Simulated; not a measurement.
The parent structure is TiN in the rock salt structure (space group Fm-3m, No. 225; a = 4.247 Å; relaxed with 0.1 eV smearing). Axes: x, y, z lie along the cube axes.

Computed with PBE (PAW; 420 eV plane waves; spin-orbit coupling left out), earlier PAW set.

Base values:

```
Quantity                         Value
-----------------------------  -------
Pressure                       0.0 GPa
Shortest interatomic distance  2.124 Å
```

One thing is altered: tensor shear ε_yz = −1.40 % (engineering shear γ = -0.0280); the atoms relax in the strained cell.

Task: What does the calculation give for the energy relative to the base after the change?

Result: The energy rises by 3.9 meV/atom.

Task: Predict the new pressure.

Result: The pressure (mean of the normal stresses, compression positive) stays essentially unchanged (0.0 GPa against 0.1 GPa).

Task: Estimate the effect on the shortest interatomic distance.

Result: The shortest interatomic distance stays 2.124 Å.

No phonon test of stability was made. The final runs are not spin-polarised. An odd electron count without spin: TiN.
